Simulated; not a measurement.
We look at the energy of one form of RuTe over another. The value is E(A) − E(B), in meV per atom.

A: RuTe (Cmcm), 4 atoms in the cell; this is a structure built by hand that this text hasn't matched to a measured one; metallic (partly filled levels) with PBE; spin state with PBE: run without spin, k-point mesh 10×8×10 on the run's own vectors.
```
CELL_PARAMETERS angstrom
      3.41971     0.00000     0.00000
      0.00000     0.00000    -4.12518
     -1.70986     5.31072     0.00000
ATOMIC_POSITIONS crystal
  Te 0.35244 0.75000 0.70488
  Ru 0.09257 0.75000 0.18513
  Te 0.64756 0.25000 0.29512
  Ru 0.90743 0.25000 0.81487
```

B: RuTe (Pmma), 4 atoms in the cell; this is a structure built by hand that this text hasn't matched to a measured one; metallic (partly filled levels) with PBE; spin state with PBE: run without spin, k-point mesh 10×8×8 on the run's own vectors.
```
RuTe
1.0
    0.00000    -3.17865     0.00000
   -4.50766     0.00000     0.00000
    0.00000     0.00000    -5.94009
Ru Te
2 2
Direct
  0.00000   0.75000   0.13824
  0.00000   0.25000   0.86176
  0.50000   0.75000   0.76979
  0.50000   0.25000   0.23021
```

Plane-wave PAW calculations with the program, its default PAW set, cutoff 420 eV, 500 eV for r2SCAN. The structures are at rest with PBE; other levels are single points on them. Neutral cells; Fermi-Dirac smearing of at most 0.05 eV in the solids, energies taken to zero width. The lattices are those relaxed with PBE, so at other levels the solids can be strained, which adds to the spread. A dispersion term (D3(BJ), or D4 for r2SCAN) was computed beside these levels and is taken off wherever the name lacks it. No zero-point or thermal terms. The runs are scalar-relativistic, without spin-orbit coupling. The d electrons get no Hubbard U. No phonons were computed, so the higher form may be unstable once its symmetry is let go.

### Question
Give the value at the level PBE.

### Answer
-124 meV/atom for A less B, so RuTe (Cmcm) (A) lies lower.

### Question
What do the other levels give, and how wide is the spread?

### Answer
| Level | value (meV/atom) | less PBE |
|---|---|---|
| r2SCAN | -131 | -7 |

The levels shown span 7 meV/atom, from r2SCAN (-131) to PBE (-124).
